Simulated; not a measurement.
The reference is KNbO3 (space group P4mm, No. 99; a = 3.969 Å, c = 4.067 Å).

Levels (PAW): PBEsol (420 eV, no spin-orbit coupling); HSE06 (420 eV, no spin-orbit coupling).

The geometry is relaxed with PBEsol.

| Property | Value |
|---|---|
| PBEsol lowest conduction level above the VBM at special points | Γ 1.57 eV; Z 1.67 eV; X 2.32 eV |

With HSE06 at the same geometry, the lowest conduction level above the VBM at special points becomes Γ 2.91 eV; Z 3.02 eV; X 3.66 eV (PBEsol: Γ 1.57 eV; Z 1.67 eV; X 2.32 eV).

Single points use the geometry relaxed with PBEsol. The hybrid gap comes from the SCF mesh plus the semilocal run's edge points and a few special points and is an upper bound. The levels and masses belong to the bands next to the band gap. No phonon test of stability was made. This is not the structure that KNbO3 has at room temperature and ambient pressure.
